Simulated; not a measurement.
**NbC, response to strain**

Take NbC in the rock salt structure (space group Fm-3m, No. 225; relaxed with 0.1 eV smearing) as the base.

```
CELL_PARAMETERS angstrom
      0.00000     2.24108     2.24108
      2.24108     0.00000     2.24108
      2.24108     2.24108     0.00000
ATOMIC_POSITIONS crystal
  C  0.00000 0.00000 0.00000
  Nb 0.50000 0.50000 0.50000
```

Cartesian axes are those of the cell as printed.

Strains are applied to the cell and any free atomic positions relax; under biaxial strain the out-of-plane vector relaxes too.

Computed with DFT with r2SCAN, PAW potentials and a 500 eV plane-wave cutoff, no spin-orbit coupling.

Notes on the quantities. pressure: mean of the normal stresses, compression positive; energy relative to the base: free energy F.

| case | shortest interatomic distance | pressure | energy relative to the base | space group |
|---|---|---|---|---|
| base | 4.235 bohr | 0.0 GPa | 0 meV/atom | Fm-3m (No. 225) |
| biaxial strain −0.92 %, plane normal [110], relaxed out of plane | 4.196 bohr | 4.1 GPa | +4.0 meV/atom | Immm (No. 71) |
| biaxial strain −4.12 %, plane normal [111], relaxed out of plane | 4.163 bohr | 19.3 GPa | +79 meV/atom | R-3m (No. 166) |
| isotropic strain −1.40 % | 4.176 bohr | 14.4 GPa | +20 meV/atom | Fm-3m (No. 225) |
| isotropic strain −0.16 % | 4.228 bohr | 1.5 GPa | +0.3 meV/atom | Fm-3m (No. 225) |
| uniaxial strain ε_xx = −4.84 % | 4.030 bohr | 18.9 GPa | +66 meV/atom | I4/mmm (No. 139) |
| uniaxial strain ε_xx = −1.95 % | 4.152 bohr | 6.6 GPa | +9.7 meV/atom | I4/mmm (No. 139) |
| uniaxial strain ε_xx = +0.48 % | 4.235 bohr | -1.5 GPa | +0.5 meV/atom | I4/mmm (No. 139) |
| uniaxial strain ε_zz = −5.31 % | 4.010 bohr | … | … | I4/mmm (No. 139) |
| uniaxial strain ε_zz = −3.71 % | 4.078 bohr | 13.7 GPa | +37 meV/atom | I4/mmm (No. 139) |

Q: What belongs in the blanks?

A: 
- uniaxial strain ε_zz = −5.31 %, pressure: 21.2 GPa
- uniaxial strain ε_zz = −5.31 %, energy relative to the base: +81 meV/atom

No phonon test of stability was made. The final runs are not spin-polarised. An odd electron count without spin: NbC.
